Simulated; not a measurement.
# Element substitutions in MgTe

The parent structure is MgTe in the wurtzite structure (space group P6_3mc, No. 186; a = 4.561 Å, c = 7.413 Å).

Each row replaces one element on all its sites; cell and atoms are relaxed.

The values are results of DFT with PBEsol, PAW potentials and a 420 eV plane-wave cutoff, scalar-relativistic without spin-orbit coupling, not measurements.

| change | band gap | density |
|---|---|---|
| base | 2.39 eV | 3.78 g/cm³ |
| Mg → Lu | zero | 7.41 g/cm³ |
| Mg → Cd | 0.69 eV | 5.83 g/cm³ |
| Te → Se | 2.52 eV | 3.28 g/cm³ |

Spin-orbit coupling, missing from the scalar runs, can matter with Te. Whether these cells are dynamically stable was not tested. As relaxed here, LuTe is a hypothetical phase, not in the database extracts checked. For CdTe and MgSe in this form, whether it has been made was not checked. The final runs are not spin-polarised. LuTe changed shape or symmetry markedly on relaxing and may have left the parent's structure type. This is not the structure that CdTe has at room temperature and ambient pressure. This is not the structure that MgSe has at room temperature and ambient pressure.
